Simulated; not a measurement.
SiC (F-43m), PBEsol, rigid bands: Condition of this run: hydrostatic pressure 15 GPa (the target of the relaxation). band gap 1.19 eV, N_c = 1.39e19 cm⁻³ and N_v = 1.86e20 cm⁻³ at 300 K, conductivity masses of 0.289 mₑ (electrons) and 0.692 mₑ (holes). Take k_BT = 0.02585 eV.

Task: What thermal injection velocity √(2k_BT/πm) limits a ballistic channel?

Result: 1.00e7 cm/s for electrons and 6.47e6 cm/s for holes, a ratio of √(m_h/m_e) = 1.55, for dilute carriers.

Task: Find the intrinsic carrier density and the intrinsic Fermi level.

Result: n_i = √(N_c N_v) exp(−E_g/2k_BT) = 5.08e19 × exp(−23.02) = 5.1e9 cm⁻³. The level lies (k_BT/2) ln(N_v/N_c) = 34 meV from mid-gap (positive towards the conduction band). Each 0.1 eV added to the gap lowers n_i by a factor of 6.9.

Task: What built-in voltage has an abrupt junction with N_A = 1e17 and N_D = 1e17 cm⁻³, all dopants ionised?

Result: V_bi = E_g/e − (k_BT/e) ln(N_c N_v/(N_A N_D)) = 1.19 − 0.02585 × 12.46 = 0.87 V. It follows the computed gap one for one.

Rigid, parabolic bands with the computed gap; masses take one relaxation time for all states. Spin-orbit coupling is left out; where it splits the top of the valence band, N_v and the p-type Seebeck coefficient come out somewhat high without it.
